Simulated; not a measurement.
I on the 1x1 (0001) surface of hexagonal WC (cut with top plane W), one in a 2x2 cell, energies for each (29.6 Å²). Energies are against ½ I2(g), without zero-point or thermal terms; each row is named by its start.

Host crystal: hexagonal WC, a metal or without a clear band gap (PBE).

Method: PBE (plane waves to 420 eV, PAW).

Question: Which site binds most strongly?
A) hollow W-W-W
B) bridge W-W (span 2.9 Å)
C) top W
D) over C at depth 1.4 Å

Answer: D, over C at depth 1.4 Å. Adsorption energies: over C at depth 1.4 Å -2.34 eV; hollow W-W-W -2.24 eV; bridge W-W (span 2.9 Å) -1.98 eV; top W -1.31 eV.
